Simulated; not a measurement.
Consider a (001) superlattice of 6 layers of CdSe and 2 of AgCl (both in the rock salt type), in-plane lattice that of AgCl; the cell holds Cd6Se6Ag2Cl2 (CdSe held in this type, which need not be the stable form).

Method: PBE (plane waves to 420 eV, PAW). Scalar-relativistic, without spin–orbit coupling; PBE gaps are too small against experiment. Its k-point mesh 8×8×2, Fermi–Dirac width 0.01 eV.

### Question
Predict its period and gap.

### Answer
period: 23.07 Å
in-plane lattice vector: 3.968 Å
strain of bulk CdSe held on this lattice, in plane and along the normal: -2.18 %, then +1.70 %
PBE gap of the superlattice over the mesh and listed points off it: closed, bands overlapping by 0.2 eV, a closing that PBE's small gaps can cause
